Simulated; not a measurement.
**CdS: thickness series**

The parent structure is CdS in the zinc blende structure (space group F-43m, No. 216; a = 5.927 Å). Axes: x, y, z lie along the cube axes.

Free-standing slabs (2 atom(s) a layer) normal to [110] with 15 Å of vacuum; in-plane cell held at bulk.

Levels (PAW, earlier PAW set): PBE (420 eV, without spin-orbit coupling); r2SCAN (500 eV, no SOC).

The base cell above is that of PBE; each level relaxes its own structures.

```tsv
case	shift of the gap caused by the change, PBE	shift of the gap caused by the change, r2SCAN
1 layer	+0.93 eV	[?]
2 layers	+1.05 eV	+0.93 eV
3 layers	+0.71 eV	+0.62 eV
4 layers	+0.62 eV	+0.55 eV
5 layers	+0.51 eV	[?]
6 layers	+0.44 eV	+0.38 eV
7 layers	+0.38 eV	[?]
```

**Question.** Some entries are withheld; estimate them.

**Answer.** 
- 1 layer, shift of the gap caused by the change, r2SCAN: +0.87 eV
- 5 layers, shift of the gap caused by the change, r2SCAN: +0.44 eV
- 7 layers, shift of the gap caused by the change, r2SCAN: +0.32 eV

PBE lies above r2SCAN in every row. They put the cases in the same order.

Stability against distortions was not tested.
